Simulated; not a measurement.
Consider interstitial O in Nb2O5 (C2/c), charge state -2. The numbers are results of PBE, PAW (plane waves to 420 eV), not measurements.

Settings: 112 host sites, the relaxed PBE lattice, the Γ point alone, smearing 0.01 eV, spin-restricted, no image-charge correction. No zero-point or tunnelling terms. The charge state is imposed; whether it is stable for some Fermi level was not computed. Sites that were not tried may lie lower.

Image 2 of the converged band (several atoms move together, O the farthest), 0.30 eV above the start, with the true forces in eV/Å:

```xyz
113
Lattice="12.880 0.000 0.079 0.000 9.891 0.000 -2.743 0.000 10.947" Properties=species:S:1:pos:R:3:forces:R:3 pbc="T T T"
Nb     4.608     3.467     1.502    0.0323    0.0659   -0.1068
Nb     2.910     3.674     6.886   -0.0055   -0.0081   -0.0010
Nb     4.292     8.614     1.388   -0.0001   -0.0084   -0.0006
Nb     2.916     8.557     6.860    0.0017   -0.0185    0.0245
Nb     0.791     3.727     4.159    0.0063    0.0008    0.0066
Nb    -0.547     3.720     9.682    0.0019    0.0042   -0.0214
Nb     0.776     8.646     4.148   -0.0220   -0.0152    0.0156
Nb    -0.611     8.670     9.635   -0.0292    0.0108   -0.0059
Nb     1.472     1.187     1.431   -0.0188    0.0001    0.0141
Nb     0.085     1.173     6.893   -0.0043   -0.0041   -0.0042
Nb     1.491     6.097     1.390   -0.0115   -0.0021   -0.0021
Nb     0.104     6.135     6.897   -0.0105   -0.0056    0.0143
Nb     3.549     1.229     4.159   -0.1150   -0.0409    0.0292
Nb     2.220     1.240     9.580    0.0037   -0.0013    0.0058
Nb     3.614     6.154     4.079   -0.0081    0.0068    0.0032
Nb     2.199     6.185     9.660   -0.0085    0.0310   -0.0118
O      2.383     4.595     0.712    0.0232   -0.0180    0.0068
O      1.097     4.595     6.217    0.0003    0.0007   -0.0072
O      2.477     9.558     0.731   -0.0031    0.0113    0.0092
O      1.013     9.509     6.243    0.0044   -0.0022   -0.0032
O      2.601     2.792     4.824   -0.0332    0.0004    0.0270
O      1.232     2.756    10.348   -0.0333    0.0094   -0.0138
O      2.582     7.684     4.779    0.0122   -0.0047    0.0070
O      1.247     7.765    10.290   -0.0033    0.0087   -0.0058
O      3.319     2.102     2.115    0.1838    0.0271    0.0017
O      1.934     2.120     7.537   -0.0058   -0.0046    0.0041
O      3.280     7.101     2.059    0.0075   -0.0226    0.0088
O      1.904     7.028     7.532   -0.0007   -0.0140    0.0132
O      1.739     0.297     3.454    0.0042   -0.0038    0.0028
O      0.418     0.319     8.952   -0.0027    0.0080    0.0000
O      1.766     5.262     3.453    0.0173   -0.0065    0.0022
O      0.414     5.263     8.964   -0.0137   -0.0015   -0.0141
O     -0.995     4.401     4.111    0.0241    0.0055   -0.0088
O     -2.362     4.361     9.555   -0.0015   -0.0047    0.0084
O     -1.033     9.341     4.113    0.0040   -0.0012   -0.0052
O     -2.388     9.341     9.535   -0.0203   -0.0193   -0.0080
O     -0.340     0.549     1.347    0.0252    0.0090   -0.0050
O     -1.731     0.568     6.813   -0.0144   -0.0004   -0.0021
O     -0.337     5.515     1.360    0.0065   -0.0035    0.0072
O     -1.714     5.490     6.833    0.0016   -0.0078   -0.0038
O      0.097     2.216     5.412   -0.0072    0.0020   -0.0015
O     -1.294     2.200    10.892    0.0062    0.0092    0.0103
O      0.063     7.135     5.400    0.0058    0.0057   -0.0046
O     -1.270     7.180    10.867    0.0035   -0.0040    0.0050
O      5.013     0.254     0.145   -0.0015    0.0121    0.0029
O      3.419     0.152     5.619    0.0251   -0.0192    0.0705
O      4.891     5.237     0.222   -0.0536    0.0224    0.0050
O      3.606     5.173     5.599    0.0051   -0.0049   -0.0183
O      4.284     4.715     2.825    0.0519   -0.0471   -0.0132
O      2.909     4.666     8.391   -0.0020    0.0019   -0.0001
O      4.308     9.645     2.881   -0.0164   -0.0285    0.0062
O      2.888     9.565     8.351   -0.0119   -0.0117    0.0220
O      0.770     2.696     2.676    0.0601   -0.0018    0.0047
O     -0.551     2.687     8.188   -0.0108    0.0039   -0.0010
O      0.747     7.654     2.664    0.0066   -0.0031    0.0106
O     -0.591     7.644     8.145   -0.0035   -0.0029   -0.0057
Nb    10.737     1.234     1.361   -0.0033    0.0155    0.0047
Nb     9.336     1.221     6.808   -0.0048    0.0032   -0.0018
Nb    10.733     6.164     1.405   -0.0190   -0.0332    0.0211
Nb     9.371     6.167     6.832   -0.0147   -0.0006    0.0082
Nb     7.088     1.415     4.067   -0.0167    0.0510   -0.0395
Nb     5.880     1.269     9.585   -0.0007    0.0028    0.0112
Nb     7.233     6.224     4.129    0.0061    0.0125    0.0163
Nb     5.835     6.194     9.671   -0.0315   -0.1095    0.0863
Nb     7.788     3.596     1.443   -0.2212   -0.1433    0.1367
Nb     6.550     3.711     6.893   -0.0053    0.0121    0.0037
Nb     7.917     8.657     1.420   -0.0001   -0.0097    0.0005
Nb     6.569     8.623     6.851   -0.0002    0.0063    0.0149
Nb    10.060     3.770     4.093    0.0091    0.0126    0.0081
Nb     8.698     3.778     9.581   -0.0124   -0.0057   -0.0002
Nb    10.028     8.752     4.119   -0.0035   -0.0146   -0.0007
Nb     8.647     8.679     9.582   -0.0566   -0.0323    0.0015
O      8.892     2.144     0.721   -0.0564   -0.0074    0.0502
O      7.533     2.170     6.151   -0.0333    0.0017   -0.0255
O      8.948     7.171     0.742    0.0077   -0.0032    0.0150
O      7.534     7.053     6.185    0.0020    0.0192   -0.0005
O      9.036     0.391     4.751    0.0048   -0.0010   -0.0012
O      7.684     0.347    10.261   -0.0144    0.0071    0.0122
O      9.053     5.293     4.788    0.0100    0.0067    0.0078
O      7.812     5.335    10.243   -0.0036   -0.0156    0.0183
O      9.809     4.655     2.104   -0.0140   -0.0195    0.0190
O      8.378     4.620     7.523    0.0001    0.0010    0.0040
O      9.725     9.601     2.071    0.0052    0.0063    0.0027
O      8.380     9.561     7.496   -0.0105    0.0046   -0.0129
O      8.317     2.846     3.429    0.1222    0.0086    0.0376
O      6.854     2.822     8.934   -0.0048   -0.0086    0.0018
O      8.218     7.752     3.463    0.0097    0.0196    0.0165
O      6.883     7.773     8.951   -0.0054   -0.0308    0.0230
O      5.272     1.723     4.665   -0.0712    0.0723   -0.2671
O      4.056     1.792     9.435   -0.0030   -0.0305   -0.0287
O      5.423     6.850     4.120   -0.0112    0.0035   -0.0015
O      4.026     6.839     9.626   -0.0232    0.0052    0.0050
O      6.289     3.280     0.406   -0.0912    0.0618   -0.2182
O      4.734     3.089     6.937    0.0070   -0.0225   -0.0296
O      6.104     7.981     1.401   -0.0014   -0.0010    0.0000
O      4.741     7.970     6.856    0.0004   -0.0139    0.0130
O      6.530     4.685     5.372    0.0018    0.0065    0.0105
O      5.418     4.815    10.935   -0.0692   -0.0107    0.0725
O      6.606     9.598     5.354   -0.0425    0.0546    0.0083
O      5.163     9.667    10.872   -0.0026   -0.0005    0.0021
O     11.427     2.726     0.115   -0.0141   -0.0083    0.0035
O     10.066     2.738     5.579    0.0056    0.0116    0.0012
O     11.464     7.709     0.135   -0.0019   -0.0115    0.0232
O     10.028     7.694     5.598    0.0072    0.0085    0.0009
O     10.785     2.248     2.845    0.0412   -0.0025   -0.0003
O      9.349     2.238     8.297   -0.0090    0.0001   -0.0100
O     10.742     7.226     2.865   -0.0038   -0.0075    0.0066
O      9.386     7.180     8.321    0.0063   -0.0089   -0.0004
O      7.192     0.234     2.703    0.0091   -0.0156    0.0149
O      5.897     0.253     8.091   -0.0017   -0.0107    0.0026
O      7.203     5.199     2.627    0.0230    0.0387    0.0066
O      5.886     5.229     8.129   -0.0074   -0.0279    0.0223
O      6.018     2.668     2.612    0.5558    0.2382   -0.1496
```
